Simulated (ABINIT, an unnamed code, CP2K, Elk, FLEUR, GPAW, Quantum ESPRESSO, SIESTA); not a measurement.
# One structure in several programs: Cl (P1, 4 atoms in the cell)

Self-consistent single point, at a second geometry (lattice scaled by 0.98). First geometry:

```
CELL_PARAMETERS angstrom
      2.24000    -3.12000     0.00000
      2.24000     3.12000     0.00000
      0.00000     0.00000     8.26000
ATOMIC_POSITIONS crystal
  Cl 0.88260 0.88360 0.89136
  Cl 0.61927 0.62147 0.40179
  Cl 0.37489 0.37869 0.60781
  Cl 0.12325 0.11624 0.09904
```

Shared settings, as the unnamed code writes them: kpoints.mp_grid.grid = 5 5 2; scf.occupations.method = fermi_dirac; scf.occupations.width = 0.01 eV. Potentials and cutoffs stand in the table.

```csv
code,model,ΔF from the first geometry (meV/atom),pressure (GPa),largest force (eV/Å),gap on the mesh (eV),cutoff
ABINIT,"PBE, norm-conserving pseudopotentials (PseudoDojo nc-sr-05 PBE standard)",16.6,2.60,0.800,2.622,29 Ha
Elk,"PBE, all-electron FP-LAPW, Elk's shipped species files, default APW+lo basis",21.3,–,–,2.624,rgkmax 7
Quantum ESPRESSO,"PBE, GBRV 1.5 ultrasoft (PBE) pseudopotentials",17.1,2.68,0.822,2.661,40 Ry
unnamed code,"PBE, default PAW files",17.1,2.68,0.819,2.642,default
CP2K,"PBE, GPW, DZVP-MOLOPT-SR-GTH basis, GTH-PBE potentials (GTH_POTENTIALS)",16.7,2.67,0.920,2.535,grid 400 Ry
SIESTA,"GGA PBE, numerical atomic orbitals TZP, PseudoDojo PBE standard norm-conserving potentials (rewritten from UPF to PSML)",-13.0,-0.10,1.641,2.692,grid 400 Ry
GPAW,"PBE, GPAW PAW datasets PBE (gpaw-data 1.0.1)",18.7,2.71,0.901,2.640,600 eV
FLEUR,"PBE, all-electron FLAPW (FLEUR), scalar-relativistic valence",18.1,–,0.846,2.645,Kmax 4.5 1/bohr
```

Size of the force on each atom (eV/Å): Sizes of forces hide their directions.

```csv
code,Cl1,Cl2,Cl3,Cl4
ABINIT,0.736,0.726,0.662,0.800
Quantum ESPRESSO,0.757,0.747,0.681,0.822
unnamed code,0.755,0.744,0.680,0.819
CP2K,0.850,0.844,0.773,0.920
SIESTA,1.588,1.554,1.503,1.641
GPAW,0.837,0.824,0.760,0.901
FLEUR,0.783,0.771,0.707,0.846
```

A dash marks a value that a program does not give, or that is left out as unsure.

Gaps are read on the mesh.

The spread over the programs that give each value: ΔF from the first geometry within 34.3 meV/atom; pressure within 2.81 GPa; largest force within 0.841 eV/Å; gap on the mesh within 0.157 eV.

CP2K and SIESTA use small atom-centred bases, whose incompleteness enters pressures, forces and empty levels differently from a plane-wave cutoff. Elk and FLEUR treat all electrons, but the usual bases taken here (sphere radii, linearisation, local orbitals, empty states) were not tested for convergence, so the values are no reference for the others. The unnamed code's pressure is given at a fixed set of plane waves, as the other plane-wave codes print theirs. In the pressure, SIESTA (by 2.78) lies more than 1 GPa from the median of the plane-wave programs. In the force vectors, CP2K (by 0.099), SIESTA (by 0.833) and GPAW (by 0.081) lie more than 0.08 eV/Å from the median of the plane-wave programs.

The starting cell has typed, rounded lattice constants, without a prior relaxation at this level. Its atoms were displaced at random from the sites of space group no. 64. For this run, on top of that: lattice scaled by 0.98.

Keys are those of the unnamed code.
